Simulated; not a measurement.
**As under a change: 2 layers**

The parent structure is As in the A7 type structure (space group R-3m, No. 166; a = 3.745 Å, c = 9.754 Å (hexagonal axes); layered).

Perturbation: a free-standing slab of 2 layers (4 atoms, 2 a layer) is cut normal to the stacking axis, with 15 Å of vacuum and the in-plane cell relaxed.

All numbers come from PBEsol-D3(BJ) (PAW, without spin-orbit coupling). k-mesh 15×15×1 (Γ-centred); smearing 0.05 eV (Fermi–Dirac), for the changed cell.

```csv
quantity,base,changed,shift
layer's space group (with vacuum),–,P-3m1 (No. 164),–
shortest interatomic distance,2.517 Å,2.485 Å,-0.032 Å
band gap,zero,zero,–
excess energy per area of both faces (slab less bulk energy over the cell's area: twice a surface energy) (uncertain by up to 0.06 J/m²),–,1.17 J/m²,–
thickness between the outermost nuclei,–,4.78 Å,–
```

Slab and bulk use different k-meshes, which limits the precision of the excess energy. Whether these cells are dynamically stable was not tested.
